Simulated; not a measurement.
System: N vacancy in BN (P6_3mc) (charge state +1). The step: one N atom jumps into the vacancy from a nearby N site; the atom moves 2.52 Å along (0.00, -0.98, 0.00) of the unit cell; the moving atom starts with neighbours B at 1.53, B at 1.57, B at 1.59, B at 1.60 Å and ends with B at 1.53, B at 1.57, B at 1.59, B at 1.60 Å. DFT values are from the program (plane-wave PAW, 420 eV unless said) in a cell of 128 host sites, spin-restricted, static, with no finite-size correction. The host's phase is taken as given; its stability against other phases was not computed. The charge state is imposed; whether it is stable for some Fermi level was not computed. Forms of the defect that were not tried may lie lower. For the PBE band: the check of the saddle point's order was inconclusive.

| Level | Forward barrier (eV) | Cost of the band or of the saddle's single point |
|---|---|---|
| CHGNet universal potential (has no charge state), its own band | 2.47 | - |
| PBE, the Γ point alone, band relaxed | 6.67 | around 17 core-minutes (rough) |
| PBE, a 2×2×2 k-point mesh shifted by half a step along c, same geometries | 6.60 | around 60 core-seconds (rough) |
| r2SCAN at 500 eV, the Γ point alone, same geometries | ___ | roughly 24 core-seconds |

Question: Some entries are withheld; supply them.

Answer: 
- r2SCAN at 500 eV, the Γ point alone, same geometries, Forward barrier (eV): 6.94

At the Γ point alone and the same geometries, HSE06 less PBE is +0.25 eV for this barrier.

The program is a code for electronic structure.
